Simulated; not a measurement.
The program is run on Te2Au (C2/m, 3 atoms in the cell), and the run fails. The aim is a self-consistent single point with DFT, RPBE, plane waves, default PAW files made with PBE.

Cell that was meant: a = 4.2206 Å, b = 4.2206 Å, c = 5.0703 Å, α = 90.03°, β = 90.03°, γ = 63.07°.

Part of the input:

Input:
```yaml
    kind: paw
scf:
  occupations:
    method: fixed
output:
  forces: true
  eigenvalues: true
```

Log, with long lists cut:

```
Error: inconsistent input (scf.occupations.method, magnetization): a σ = 0 step fill (method: fixed, or a smearing width below the step floor) cannot realise an odd electron count (51) without a locked total moment — the per-k integer fill puts the same N_el/2 bands in each spin channel; set magnetization.spin_polarized: true with magnetization.spin_locking.lock_magnetization: hard and an odd magnetization.initial_magnetization (the unpaired electron then fills one channel), or use a smearing method with a finite width, such as fermi_dirac
```

### Question
Read the log: what does the program object to, and what is the fix?

### Answer
The fault is an odd electron count with paired, fixed occupations; here the program stops on it instead of giving results. To fix it, use a smearing of finite width, which suits this metal, or two spin channels with the total moment locked at an odd value; two channels alone aren't enough. The program stopped before any SCF iteration.

The sound input it was made from differs as follows (other fixes are possible):
```diff
-    method: fixed
+    method: fermi_dirac
+    width: 0.05 eV
```

With that input, the run converged in 6 iterations: free energy E − TS (on the zero of these files) -27141.2173 eV; Fermi level (on the code's own zero) 12.20 eV; pressure 3.28 GPa; largest force (vector length) 0.326 eV/Å (DFT, RPBE, plane waves, default PAW files made with PBE).

On the sound input: the starting cell comes from a database of published, mostly measured structures (it also holds non-ambient and calculated ones), without a prior relaxation at this level. With a pressure of about 3 GPa the cell is away from its equilibrium volume at this level. The program's pressure includes its estimate of the finite-basis (Pulay) stress.
